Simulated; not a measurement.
**Convergence study of the k-point mesh at a smearing width of 0.02 eV for HRh (Fm-3m, 2 atoms in the cell)**

```xyz
2
Lattice="0.0000 2.0225 2.0225 2.0225 0.0000 2.0225 2.0225 2.0225 0.0000" Properties=species:S:1:pos:R:3 pbc="T T T"
H      2.0225     2.0225     2.0225
Rh     0.0000     0.0000     0.0000
```
Moments meant for the start (each program seeds them in its own way; μB, in the order of the atoms H Rh): 0.0 1.0.

Method of the run: LDA (PW92), default PAW files made with PBE (plane waves).

Base settings: basis.ecutwfc = 420 eV; kpoints.mp_grid.grid = 14 14 14; hamiltonian.xc = lda; hamiltonian.pseudopotentials = {kind: paw} (the program's default PAW files); magnetization.spin_polarized = true; scf.occupations.method = gaussian; scf.occupations.width = 0.1 eV.

In this ladder: scf.occupations.width = 0.02 eV.

Only quantities that move along the ladder and can be compared are tabulated.

The magnetic state is not the same in all runs (site moments differ, or a search went on to a lower state), so steps between rows are not convergence errors alone.

The count of work is k-points × plane waves × bands × iterations; it is no time. Core times come from one kind of shared machine, to one figure; runs under 30 s give none.

The starting cell comes from a database of computed structures (which also holds hypothetical and non-ambient phases and stackings), without a prior relaxation at this level. Its lattice was rescaled by up to half a per cent. The starting moments vanished: the run ended non-magnetic. The program warned that a starting moment was not kept. In the base run, with a pressure of about -14 GPa the cell is away from its equilibrium volume at this level. The program's pressure includes its estimate of the finite-basis (Pulay) stress.

Steps (kpoints.mp_grid.grid): 5 5 5; 6 6 6; 7 7 7; 9 9 9; 10 10 10; 13 13 13; 15 15 15; 18 18 18; 22 22 22; 27 27 27; 33 33 33.

Q: What is the coarsest kpoints.mp_grid.grid that holds the net moment within 0.01 μB/atom of the last step, with all finer ones?

A: 22 22 22, at 0.24 of the last step's count of work and about 0.2 of the last step's time; the step before is off by 0.039 μB/atom.

Q: What is the coarsest kpoints.mp_grid.grid that holds the pressure within 1 GPa of the last step, with all finer ones?

A: 9 9 9, at 0.015 of the last step's count of work; the step before is off by 1.6 GPa.

Q: What is the coarsest kpoints.mp_grid.grid that holds the free energy within 1 meV/atom of the last step, with all finer ones?

A: 18 18 18, at 0.14 of the last step's count of work; the step before is off by 1.5 meV/atom.

| kpoints.mp_grid.grid | free energy less the last step's (meV/atom) | pressure (GPa) | net moment (μB/atom) | count of work / last | core time / last (rough) |
|---|---|---|---|---|---|
| 5 5 5 | 74.12 | -9.85 | 0.520 | 0.0039 | – |
| 6 6 6 | -38.51 | -15.39 | 0.125 | 0.0063 | – |
| 7 7 7 | 17.95 | -12.97 | 0.248 | 0.011 | – |
| 9 9 9 | -5.59 | -14.60 | 0.049 | 0.015 | – |
| 10 10 10 | 6.41 | -14.06 | 0.189 | 0.021 | – |
| 13 13 13 | 0.73 | -14.49 | 0.072 | 0.091 | – |
| 15 15 15 | 1.50 | -14.24 | 0.159 | 0.053 | – |
| 18 18 18 | 0.46 | -14.54 | 0.039 | 0.14 | – |
| 22 22 22 | -0.35 | -14.51 | 0.000 | 0.24 | 0.2 |
| 27 27 27 | -0.23 | -14.52 | 0.000 | 0.88 | 0.6 |
| 33 33 33 | 0.00 | -14.53 | 0.000 | 1.0 | 1 |

Keys are those of the program.
